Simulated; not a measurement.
## PdIn: energy against volume

PdIn (CsCl type, Pm-3m, 17.132 Å³/atom at rest, cube axes along x, y and z) under an equal strain ε along all three axes. PBEsol in a plane-wave DFT program (PAW, default set), 420 eV, 18×18×18 Γ-centred mesh, Fermi-Dirac smearing 0.10 eV; ions are relaxed within the symmetry of each cell.

Here V stands for volume and E for E less E0.

| volume (Å³/atom) | E less E0 (meV/atom) | pressure (GPa) |
|---|---|---|
| 15.636 | ? | ? |
| 16.125 | 28.14 | 9.75 |
| 16.373 | 15.33 | 6.99 |
| 16.623 | 6.54 | 4.45 |
| 16.877 | 1.51 | 2.13 |
| 17.132 | 0.00 | 0.00 |
| 17.391 | 1.75 | -1.94 |
| 17.651 | 6.53 | -3.71 |
| 17.915 | 14.12 | -5.32 |
| 18.181 | 24.31 | -6.79 |

The 9 complete rows are fitted with the third-order Birch-Murnaghan form, a cubic in V^(-2/3), E against V. With u = V^(-2/3) - 0.151, the rows have u = 0.005675, 0.004089, 0.002530, 0.000986, -0.000526, -0.002024, -0.003490, -0.004943, -0.006371. Least squares gives E = 0.149 + 659.1·u + 727545·u² + 4518177·u³. Residuals (row less fit): -0.006, 0.013, -0.007, -0.001, -0.003, -0.008, 0.012, -0.002, -0.002; standard error 0.010 (degrees of freedom: 5). Its minimum lies at u = -0.000455, so V0 = (0.150545)^(-3/2) = 17.12. There d²E/du² = 1443000, so B0 = (4/9) × 17.12^(-7/3) × 1443000 × 0.160218 = 136 GPa (the last factor turns the table's units into GPa).

Predict the withheld E at V = 15.636 from the fit, and compare with the calculation.

u = 0.008925, so E = 0.149 + 659.1 × 0.008925 + 727545 × 0.008925² + 4518177 × 0.008925³ = 67.197 meV/atom. The calculation gives 66.92 meV/atom, 0.277 meV/atom below the prediction (0.4 % of the range of E in the table). The row lies outside the fitted rows, so this is an extrapolation. From the scatter of the fitted rows alone, a prediction at this place has a standard error of 0.046 meV/atom, so the miss is 6.0 times that.

In a metal these values are sensitive to mesh and smearing; energies are taken to zero smearing, stresses follow the free energy. Other structures, which can take over under pressure, weren't tried. Rows are the converged runs of the series near zero and its far end; series whose fitted rows scatter by over a few per cent of the range, as at a crossing or softening among them, aren't shown in this form.
